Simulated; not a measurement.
Where the default PAW files enter, the runs use the earlier of the program's two default sets.

# Evanescent states of InSe (P6_3/mmc, 8 atoms a cell, 29.5 Å³ an atom) along the normal of (100)

Method: r2SCAN (plane waves, PAW).

No gap correction and no spin-orbit coupling; mid-gap values are interpolated between computed energies.

Energies count from the valence-band top; κ is the least over a 8×2 mesh across the current.

```json
[
 {"E (eV)": "0.03", "κ (1/Å)": "0.125", "where": "Γ"},
 {"E (eV)": "0.09", "κ (1/Å)": "0.123", "where": "Γ"},
 {"E (eV)": "0.15", "κ (1/Å)": "0.121", "where": "Γ"},
 {"E (eV)": "0.21", "κ (1/Å)": "0.118", "where": "Γ"},
 {"E (eV)": "0.27", "κ (1/Å)": "0.114", "where": "Γ"},
 {"E (eV)": "0.33", "κ (1/Å)": "0.110", "where": "Γ"},
 {"E (eV)": "0.39", "κ (1/Å)": "0.105", "where": "Γ"},
 {"E (eV)": "0.45", "κ (1/Å)": "0.099", "where": "Γ"},
 {"E (eV)": "0.51", "κ (1/Å)": "0.091", "where": "Γ"},
 {"E (eV)": "0.57", "κ (1/Å)": "0.083", "where": "Γ"},
 {"E (eV)": "0.63", "κ (1/Å)": "0.072", "where": "Γ"},
 {"E (eV)": "0.69", "κ (1/Å)": "0.058", "where": "Γ"},
 {"E (eV)": "0.75", "κ (1/Å)": "0.038", "where": "Γ"}
]
```

How thick must the barrier be to attenuate the transmission by 10^8 when the electrodes' Fermi level lies at 0.45 eV, and what attenuation does that film give at 0.69 eV?

d = 8 ln 10 / (2 × 0.099) = 93.0 Å. At 0.69 eV it gives 8 × 0.058/0.099 = 4.7 decades.
